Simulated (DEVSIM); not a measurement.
Structure: illuminated In0.49Ga0.51P n-on-p cell, one wavelength, with a back-surface field, at 350 K.

```
layer (left to right)       material  thickness (μm)  Nd (cm⁻³)  Na (cm⁻³)   τn (s)   τp (s)  absorption coefficient (cm⁻¹)
---------------------  -------------  --------------  ---------  ---------  -------  -------  -----------------------------
1                      In0.49Ga0.51P           0.600     5.1e17          -  1.8e-11  2.6e-10                          20000
2                      In0.49Ga0.51P            1.60          -     3.5e16  3.4e-10  3.4e-10                          20000
3                      In0.49Ga0.51P           0.510          -     4.2e18  3.4e-10  3.4e-10                          20000
```

Left contact: ohmic, minority hole recombination velocity 10 cm/s. Right contact: ohmic, minority electron recombination velocity 7e5 cm/s. Voltage is applied to the left contact. Recombination: SRH at mid-gap, radiative. Light enters at the left, 2.8e18 photons cm⁻² s⁻¹, one pass, no reflection. Mobility is constant in doping.

The device is made up for the run: typed textbook-type constants, with dimensions and the other settings drawn at random. Values at 300 K; Nc and Nv go as T^1.5, mobilities as T to minus their exponent, the gap by Varshni's rule with the affinity fixed.

```csv
parameter,In0.49Ga0.51P
gap (eV),1.89
affinity (eV),4
permittivity,11.8
Nc (cm⁻³),9e17
Nv (cm⁻³),1.3e19
μn (cm²/Vs),1500
μp (cm²/Vs),80
T exponent of μn,1.66
T exponent of μp,2
B (cm³/s),1e-10
Varshni α (eV/K),0.0005
Varshni β (K),250
```

Model (solved in DEVSIM): 1D drift-diffusion, Boltzmann statistics, complete ionisation; no tunnelling, impact ionisation, image-force lowering or self-heating.

**Question.** Tabulate band edges, carrier densities and field at zero bias, in the dark.

**Answer.** Energies count from the Fermi level of the right contact; mesh points crowd at the junctions.

| x (μm) | Ec (eV) | Ev (eV) | n (cm⁻³) | p (cm⁻³) | field (V/cm) |
|---|---|---|---|---|---|
| 0.000 | 0.024 | -1.846 | 5.1e17 | < 1e2 | ≈ 0 |
| 0.02719 | 0.024 | -1.846 | 5.1e17 | < 1e2 | ≈ 0 |
| 0.08261 | 0.024 | -1.846 | 5.1e17 | < 1e2 | ≈ 0 |
| 0.2041 | 0.024 | -1.846 | 5.1e17 | < 1e2 | ≈ 0 |
| 0.4403 | 0.024 | -1.846 | 5.1e17 | < 1e2 | ≈ 0 |
| 0.5350 | 0.024 | -1.846 | 5.1e17 | < 1e2 | 14 |
| 0.5831 | 0.041 | -1.829 | 2.9e17 | < 1e2 | 25000 |
| 0.6135 | 0.325 | -1.545 | 2.4e13 | < 1e2 | 120000 |
| 0.6597 | 0.820 | -1.050 | 1800000 | 12000 | 95000 |
| 0.7544 | 1.475 | -0.394 | < 1e2 | 3.4e13 | 44000 |
| 0.9552 | 1.684 | -0.186 | < 1e2 | 3.5e16 | 60 |
| 1.574 | 1.684 | -0.185 | < 1e2 | 3.5e16 | ≈ 0 |
| 1.918 | 1.684 | -0.185 | < 1e2 | 3.5e16 | ≈ 0 |
| 2.080 | 1.685 | -0.185 | < 1e2 | 3.5e16 | 170 |
| 2.173 | 1.707 | -0.162 | < 1e2 | 7.5e16 | 11000 |
| 2.200 | 1.803 | -0.067 | < 1e2 | 1.8e18 | 110000 |
| 2.227 | 1.829 | -0.041 | < 1e2 | 4.2e18 | ≈ 0 |
| 2.281 | 1.829 | -0.041 | < 1e2 | 4.2e18 | ≈ 0 |
| 2.455 | 1.829 | -0.041 | < 1e2 | 4.2e18 | ≈ 0 |
| 2.597 | 1.829 | -0.041 | < 1e2 | 4.2e18 | ≈ 0 |
| 2.667 | 1.829 | -0.041 | < 1e2 | 4.2e18 | ≈ 0 |
| 2.710 | 1.829 | -0.041 | < 1e2 | 4.2e18 | ≈ 0 |
